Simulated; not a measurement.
N interstitial at the tetrahedral site of bcc Ta, held there by symmetry during the relaxation (N in bcc Ta prefers the octahedral site, which isn't run here). Method: PBE, PAW (plane waves to 420 eV).

Input file:

Input:
```yaml
crystal:
  lattice:
    - [9.95709084, 0.0, 0.0]
    - [0.0, 9.95709084, 0.0]
    - [0.0, 0.0, 9.95709084]
  atoms:
    - { symbol: Ta, position: [0.0, 0.0, 0.0] }
    - { symbol: Ta, position: [0.1666666667, 0.1666666667, 0.1666666667] }
    - { symbol: Ta, position: [0.0, 0.0, 0.3333333333] }
    - { symbol: Ta, position: [0.1666666667, 0.1666666667, 0.5] }
    - { symbol: Ta, position: [0.0, 0.0, 0.6666666667] }
    - { symbol: Ta, position: [0.1666666667, 0.1666666667, 0.8333333333] }
    - { symbol: Ta, position: [0.0, 0.3333333333, 0.0] }
    - { symbol: Ta, position: [0.1666666667, 0.5, 0.1666666667] }
    - { symbol: Ta, position: [0.0, 0.3333333333, 0.3333333333] }
    - { symbol: Ta, position: [0.1666666667, 0.5, 0.5] }
    - { symbol: Ta, position: [0.0, 0.3333333333, 0.6666666667] }
    - { symbol: Ta, position: [0.1666666667, 0.5, 0.8333333333] }
    - { symbol: Ta, position: [0.0, 0.6666666667, 0.0] }
    - { symbol: Ta, position: [0.1666666667, 0.8333333333, 0.1666666667] }
    - { symbol: Ta, position: [0.0, 0.6666666667, 0.3333333333] }
    - { symbol: Ta, position: [0.1666666667, 0.8333333333, 0.5] }
    - { symbol: Ta, position: [0.0, 0.6666666667, 0.6666666667] }
    - { symbol: Ta, position: [0.1666666667, 0.8333333333, 0.8333333333] }
    - { symbol: Ta, position: [0.3333333333, 0.0, 0.0] }
    - { symbol: Ta, position: [0.5, 0.1666666667, 0.1666666667] }
    - { symbol: Ta, position: [0.3333333333, 0.0, 0.3333333333] }
    - { symbol: Ta, position: [0.5, 0.1666666667, 0.5] }
    - { symbol: Ta, position: [0.3333333333, 0.0, 0.6666666667] }
    - { symbol: Ta, position: [0.5, 0.1666666667, 0.8333333333] }
    - { symbol: Ta, position: [0.3333333333, 0.3333333333, 0.0] }
    - { symbol: Ta, position: [0.5, 0.5, 0.1666666667] }
    - { symbol: Ta, position: [0.3333333333, 0.3333333333, 0.3333333333] }
    - { symbol: Ta, position: [0.5, 0.5, 0.5] }
    - { symbol: Ta, position: [0.3333333333, 0.3333333333, 0.6666666667] }
    - { symbol: Ta, position: [0.5, 0.5, 0.8333333333] }
    - { symbol: Ta, position: [0.3333333333, 0.6666666667, 0.0] }
    - { symbol: Ta, position: [0.5, 0.8333333333, 0.1666666667] }
    - { symbol: Ta, position: [0.3333333333, 0.6666666667, 0.3333333333] }
    - { symbol: Ta, position: [0.5, 0.8333333333, 0.5] }
    - { symbol: Ta, position: [0.3333333333, 0.6666666667, 0.6666666667] }
    - { symbol: Ta, position: [0.5, 0.8333333333, 0.8333333333] }
    - { symbol: Ta, position: [0.6666666667, 0.0, 0.0] }
    - { symbol: Ta, position: [0.8333333333, 0.1666666667, 0.1666666667] }
    - { symbol: Ta, position: [0.6666666667, 0.0, 0.3333333333] }
    - { symbol: Ta, position: [0.8333333333, 0.1666666667, 0.5] }
    - { symbol: Ta, position: [0.6666666667, 0.0, 0.6666666667] }
    - { symbol: Ta, position: [0.8333333333, 0.1666666667, 0.8333333333] }
    - { symbol: Ta, position: [0.6666666667, 0.3333333333, 0.0] }
    - { symbol: Ta, position: [0.8333333333, 0.5, 0.1666666667] }
    - { symbol: Ta, position: [0.6666666667, 0.3333333333, 0.3333333333] }
    - { symbol: Ta, position: [0.8333333333, 0.5, 0.5] }
    - { symbol: Ta, position: [0.6666666667, 0.3333333333, 0.6666666667] }
    - { symbol: Ta, position: [0.8333333333, 0.5, 0.8333333333] }
    - { symbol: Ta, position: [0.6666666667, 0.6666666667, 0.0] }
    - { symbol: Ta, position: [0.8333333333, 0.8333333333, 0.1666666667] }
    - { symbol: Ta, position: [0.6666666667, 0.6666666667, 0.3333333333] }
    - { symbol: Ta, position: [0.8333333333, 0.8333333333, 0.5] }
    - { symbol: Ta, position: [0.6666666667, 0.6666666667, 0.6666666667] }
    - { symbol: Ta, position: [0.8333333333, 0.8333333333, 0.8333333333] }
    - { symbol: N, position: [0.333333, 0.083333, 0.166667] }
  host:
    repeats: [3, 3, 3]
    atoms:
      - { symbol: Ta, position: [0.0, 0.0, 0.0] }
      - { symbol: Ta, position: [0.5, 0.5, 0.5] }
basis:
  ecutwfc: 420
  ecutrho_ratio: 4
  xc_grid: 2
kpoints:
  mp_grid: { grid: [4, 4, 4], shift: [0.5, 0.5, 0.5] }
hamiltonian:
  xc: pbe
  dispersion: none
  pseudopotentials: { kind: paw }
scf:
  n_extra_bands: 80
  occupations: { method: fermi_dirac, width: 0.05 }
relax:
  f_tol: 0.02
  max_steps: 90
checkpoint:
  write: qp0m0.run
  write_every: 1000
output:
  forces: true
```

Output (later SCF tables left out, long numbers rounded):

```
WARN the atoms were moved onto the symmetric positions of the space group found under crystal.symmetry.tolerance 1.0e-5 (fractional …
Relaxation: its limit of steps is 90 (relax.max_steps)
WARN dft: RAYON_NUM_THREADS=8 ignored (pool sized by the plan → 8); use --threads N
Pseudopotentials: kind: paw
Pseudopotential: Ta, paw, valence charge 13
Pseudopotential: N, paw, valence charge 5
Functional definition: PBE
Crystal: 55 atoms, lattice volume = 987.182 Å³
Basis set: ecut = 420 eV, 19309 PW (Γ), exchange–correlation on 144×144×144 points (8 copies of the dense FFT grid, shifted against one another)
Bands: 434, of which v1, the nominal top of the filled ones, is band 354 counted from 1 (353 counted from 0)
Symmetry: 8 space group operations
Space group: P-4m2 (ITA 115), of the structure as read, at distance tolerance 1.0e-4 Å
k-points: 6 of 64 (time reversal used)
Initial density: superposition of atomic densities (neutral atoms: chi_scale 0, normalization atom), corrected by the library's trained network
Initial wavefunctions: pseudopotential atomic-orbital guess
Eigensolver: davidson
Functional: x = pbe(κ = 0.804, μ = 0.219515), c = pbe(β = 0.066725)
SCF iter   1: F=—  HF=-536725.094555 eV  |F-HF|=—  |Δ(HF+E_count)|=         —  Δρ=4.64e-3  dr2=1.08e0  ethr=1.77e-3  ⟨swp⟩=6.5  Hψ=10283  notcnv=0  defer=90
all-band conjugate gradients solve this SCF's bands
preconditioner: auto → Kerker (q_TF=auto, 2.581 Å⁻¹)
SCF iter   2: F=—  HF=-536725.042537 eV  |F-HF|=—  |Δ(HF+E_count)|=   5.20e-2  Δρ=2.51e-3  dr2=3.05e-1  ethr=1.52e-4  ⟨swp⟩=1.2  Hψ=3001  notcnv=0  defer=259
SCF iter   3: F=—  HF=-536725.026987 eV  |F-HF|=—  |Δ(HF+E_count)|=   1.56e-2  Δρ=3.74e-4  dr2=1.60e-3  ethr=4.32e-5  ⟨swp⟩=2.0  Hψ=2474  notcnv=0  defer=259
SCF iter   4: F=—  HF=-536725.028625 eV  |F-HF|=—  |Δ(HF+E_count)|=   1.64e-3  Δρ=1.34e-4  dr2=2.33e-4  ethr=2.26e-7  ⟨swp⟩=2.0  Hψ=3158  notcnv=0  defer=259
iter 5 did not close the SCF: its close was put off for the readings that it lacked (scf_convergence_deferred on its scf_iter line)
SCF iter   5: F=-536725.028595 eV  HF=-536725.028599 eV  |F-HF|=4.04e-6  |Δ(HF+E_count)|=   2.60e-5  Δρ=1.54e-5  dr2=5.22e-6  ethr=3.29e-8  ⟨swp⟩=2.0  Hψ=3801  notcnv=0  defer=259
SCF iter   6: F=-536725.028599 eV  HF=-536725.028599 eV  |F-HF|=4.02e-8  |Δ(HF+E_count)|=   1.94e-7  Δρ=2.97e-6  dr2=8.29e-8  ethr=7.38e-10  ⟨swp⟩=2.0  Hψ=6316  notcnv=0
SCF 1 converged in 6 iterations: F = -536725.028599 eV  dr2 = 8.29e-8
relax step   1: F+E_penalty+E_count = -536725.02859891 eV  Δ(F+E_penalty+E_count) = +0.000e0 eV  max|allowed force component| = 4.942e0 eV/Å  Δτ_max = 0.0000 Å  (6 SCF iters, dr2 threshold 1.00e-5 eV, accepted)
relax step   2: F+E_penalty+E_count = -536726.54594067 eV  Δ(F+E_penalty+E_count) = -1.517e0 eV  max|allowed force component| = 7.941e-1 eV/Å  Δτ_max = 0.1949 Å  (7 SCF iters, dr2 threshold 1.00e-4 eV, accepted)
relax step   3: F+E_penalty+E_count = -536726.81338967 eV  Δ(F+E_penalty+E_count) = -2.674e-1 eV  max|allowed force component| = 2.634e-1 eV/Å  Δτ_max = 0.0987 Å  (6 SCF iters, dr2 threshold 3.94e-5 eV, accepted)
relax step   4: F+E_penalty+E_count = -536726.85726814 eV  Δ(F+E_penalty+E_count) = -4.388e-2 eV  max|allowed force component| = 6.754e-2 eV/Å  Δτ_max = 0.0356 Å  (6 SCF iters, dr2 threshold 4.33e-6 eV, accepted)
relax step   5: F+E_penalty+E_count = -536726.86021598 eV  Δ(F+E_penalty+E_count) = -2.948e-3 eV  max|allowed force component| = 1.985e-2 eV/Å  Δτ_max = 0.0068 Å  (6 SCF iters, accepted)
the relaxation is at rest under the 8 symmetry operations that the run kept from its start: a minimum is not shown …
SCF converged after 6 iterations
Free energy (F): -536726.860216 eV
Harris-Foulkes:  -536726.860216 eV  (|F-HF|=5.36e-9)
Internal energy: -536726.301761 eV  (E = F + TS)
E sigma→0 (E₀):  -536726.580989 eV
Entropy (-TS):   -0.558454 eV (-10.154 meV/atom)
Fermi energy:    18.440226 eV
--- Per-component energies (eV) ---
  E_band       = -5705.853482
  E_kinetic    = 19891.284263
  E_local      = -30067.409715  (includes V_loc(G=0)·N_el)
  E_nonlocal   = 844.819870
  E_hartree    = 10420.814641
  E_xc         = -11856.811472
  E_vxc        = -11094.820634  (∫ρ·V_xc dr)
  E_paw        = -453546.412198  (= ΣΔE_a)
  E_vpaw       = -6121.364388  (= ΣTr[D̂ρ^β])
  E_aug_tail   = 0.007477  (compensation charges beyond the density's cutoff)
  E_ewald      = -72412.594627
  E_smearing   = -0.558454  (= −TS)
  E_closure    = 0.000000  (closes the sum)
  Σ components = -536726.860216   (vs F -536726.860216, Δ=0.00e0)
  [band-id]    e_kinetic+e_local+e_nonlocal+2·e_hartree+e_vxc+e_vpaw+e_augmentation_tail = -5705.853845   (vs E_band -5705.853482, Δ=-3.63e-4)
--- Forces (eV/Å), atoms counted from 1 ---
  atom   1  Ta    -0.00124520    -0.00195626     0.00510593
  atom   2  Ta     0.01475882    -0.00867889     0.00000000
  atom   3  Ta    -0.00124520    -0.00195626    -0.00510593
  atom   4  Ta     0.00510593     0.00195626     0.00124520
  atom   5  Ta    -0.01268142     0.00736102     0.00000000
  atom   6  Ta     0.00510593     0.00195626    -0.00124520
  atom   7  Ta     0.00616624     0.00597353    -0.00412390
  atom   8  Ta     0.01020455    -0.00837068     0.00000000
  atom   9  Ta     0.00616624     0.00597353     0.00412390
  atom  10  Ta    -0.01794104    -0.00053214     0.00489557
  atom  11  Ta     0.01308719    -0.00063592    -0.00000000
  atom  12  Ta    -0.01794104    -0.00053214    -0.00489557
  atom  13  Ta    -0.00489557     0.00053214    -0.01794104
  atom  14  Ta     0.01238587     0.00044177     0.00000000
  atom  15  Ta    -0.00489557     0.00053214     0.01794104
  atom  16  Ta    -0.00412390    -0.00597353    -0.00616624
  atom  17  Ta     0.01985079    -0.00386726     0.00000000
  atom  18  Ta    -0.00412390    -0.00597353     0.00616624
  atom  19  Ta     0.00000000     0.00867889     0.01475882
  atom  20  Ta    -0.01475882    -0.00867889     0.00000000
  atom  21  Ta    -0.00000000     0.00867889    -0.01475882
  atom  22  Ta    -0.00510593     0.00195626     0.00124520
  atom  23  Ta     0.00000000     0.00371385     0.00000000
  atom  24  Ta    -0.00510593     0.00195626    -0.00124520
  atom  25  Ta     0.00000000    -0.00044177     0.01238587
  atom  26  Ta    -0.01020455    -0.00837068     0.00000000
  atom  27  Ta     0.00000000    -0.00044177    -0.01238587
  atom  28  Ta     0.01794104    -0.00053214     0.00489557
  atom  29  Ta     0.00000000    -0.01003243     0.00000000
  atom  30  Ta     0.01794104    -0.00053214    -0.00489557
  atom  31  Ta     0.00000000     0.00837068     0.01020455
  atom  32  Ta    -0.01238587     0.00044177     0.00000000
  atom  33  Ta     0.00000000     0.00837068    -0.01020455
  atom  34  Ta     0.00412390    -0.00597353    -0.00616624
  atom  35  Ta     0.00000000    -0.00145902     0.00000000
  atom  36  Ta     0.00412390    -0.00597353     0.00616624
  atom  37  Ta     0.00124520    -0.00195626     0.00510593
  atom  38  Ta    -0.00000000    -0.00371385     0.00000000
  atom  39  Ta     0.00124520    -0.00195626    -0.00510593
  atom  40  Ta     0.00000000    -0.00736102     0.01268142
  atom  41  Ta     0.01268142     0.00736102     0.00000000
  atom  42  Ta     0.00000000    -0.00736102    -0.01268142
  atom  43  Ta    -0.00616624     0.00597353    -0.00412390
  atom  44  Ta     0.00000000     0.00145902     0.00000000
  atom  45  Ta    -0.00616624     0.00597353     0.00412390
  atom  46  Ta    -0.00000000     0.00386726    -0.01985079
  atom  47  Ta    -0.01308719    -0.00063592     0.00000000
  atom  48  Ta    -0.00000000     0.00386726     0.01985079
  atom  49  Ta     0.00489557     0.00053214    -0.01794104
  atom  50  Ta    -0.00000000     0.01003243     0.00000000
  atom  51  Ta     0.00489557     0.00053214     0.01794104
  atom  52  Ta     0.00000000     0.00063592    -0.01308719
  atom  53  Ta    -0.01985079    -0.00386726     0.00000000
  atom  54  Ta     0.00000000     0.00063592     0.01308719
  atom  55  N      0.00000000     0.00000000     0.00000000
  max |Σ_I F_I| component: 6.94e-18 eV/Å
--- Band table ---
  band table: none
--- Relaxed structure (5 steps of the walk, 5 accepted, 0 SCFs on fresh bases) ---
  F+E_penalty+E_count = -536726.86021598 eV   max|allowed force component| = 1.985e-2 eV/Å
  atoms:
    - { symbol: Ta, position: [-0.001926, -0.000937, -0.000962] }
    - { symbol: Ta, position: [0.150807, 0.171518, 0.166667] }
    - { symbol: Ta, position: [-0.001926, -0.000937, 0.334295] }
    - { symbol: Ta, position: [0.165705, 0.167604, 0.501926] }
    - { symbol: Ta, position: [-0.001344, -0.000206, 0.666667] }
    - { symbol: Ta, position: [0.165705, 0.167604, 0.831407] }
    - { symbol: Ta, position: [-0.003326, 0.336618, -0.003695] }
    - { symbol: Ta, position: [0.166528, 0.499163, 0.166667] }
    - { symbol: Ta, position: [-0.003326, 0.336618, 0.337028] }
    - { symbol: Ta, position: [0.168054, 0.500555, 0.499689] }
    - { symbol: Ta, position: [-0.000259, 0.333301, 0.666667] }
    - { symbol: Ta, position: [0.168054, 0.500555, 0.833645] }
    - { symbol: Ta, position: [0.000311, 0.666112, 0.001387] }
    - { symbol: Ta, position: [0.161289, 0.829337, 0.166667] }
    - { symbol: Ta, position: [0.000311, 0.666112, 0.331946] }
    - { symbol: Ta, position: [0.162972, 0.830049, 0.503326] }
    - { symbol: Ta, position: [-0.000317, 0.666129, 0.666667] }
    - { symbol: Ta, position: [0.162972, 0.830049, 0.830007] }
    - { symbol: Ta, position: [0.333333, -0.004852, -0.015860] }
    - { symbol: Ta, position: [0.515860, 0.171518, 0.166667] }
    - { symbol: Ta, position: [0.333333, -0.004852, 0.349193] }
    - { symbol: Ta, position: [0.500962, 0.167604, 0.501926] }
    - { symbol: Ta, position: [0.333333, -0.001062, 0.666667] }
    - { symbol: Ta, position: [0.500962, 0.167604, 0.831407] }
    - { symbol: Ta, position: [0.333333, 0.337330, -0.005377] }
    - { symbol: Ta, position: [0.500138, 0.499163, 0.166667] }
    - { symbol: Ta, position: [0.333333, 0.337330, 0.338711] }
    - { symbol: Ta, position: [0.498613, 0.500555, 0.499689] }
    - { symbol: Ta, position: [0.333333, 0.332764, 0.666667] }
    - { symbol: Ta, position: [0.498613, 0.500555, 0.833645] }
    - { symbol: Ta, position: [0.333333, 0.667504, -0.000138] }
    - { symbol: Ta, position: [0.505377, 0.829337, 0.166667] }
    - { symbol: Ta, position: [0.333333, 0.667504, 0.333472] }
    - { symbol: Ta, position: [0.503695, 0.830049, 0.503326] }
    - { symbol: Ta, position: [0.333333, 0.666475, 0.666667] }
    - { symbol: Ta, position: [0.503695, 0.830049, 0.830007] }
    - { symbol: Ta, position: [0.668593, -0.000937, -0.000962] }
    - { symbol: Ta, position: [0.833333, 0.167729, 0.166667] }
    - { symbol: Ta, position: [0.668593, -0.000937, 0.334295] }
    - { symbol: Ta, position: [0.833333, 0.166873, 0.501344] }
    - { symbol: Ta, position: [0.668011, -0.000206, 0.666667] }
    - { symbol: Ta, position: [0.833333, 0.166873, 0.831989] }
    - { symbol: Ta, position: [0.669993, 0.336618, -0.003695] }
    - { symbol: Ta, position: [0.833333, 0.500192, 0.166667] }
    - { symbol: Ta, position: [0.669993, 0.336618, 0.337028] }
    - { symbol: Ta, position: [0.833333, 0.500538, 0.500317] }
    - { symbol: Ta, position: [0.666926, 0.333301, 0.666667] }
    - { symbol: Ta, position: [0.833333, 0.500538, 0.833017] }
    - { symbol: Ta, position: [0.666355, 0.666112, 0.001387] }
    - { symbol: Ta, position: [0.833333, 0.833903, 0.166667] }
    - { symbol: Ta, position: [0.666355, 0.666112, 0.331946] }
    - { symbol: Ta, position: [0.833333, 0.833366, 0.500259] }
    - { symbol: Ta, position: [0.666983, 0.666129, 0.666667] }
    - { symbol: Ta, position: [0.833333, 0.833366, 0.833074] }
    - { symbol: N, position: [0.333333, 0.083333, 0.166667] }
```
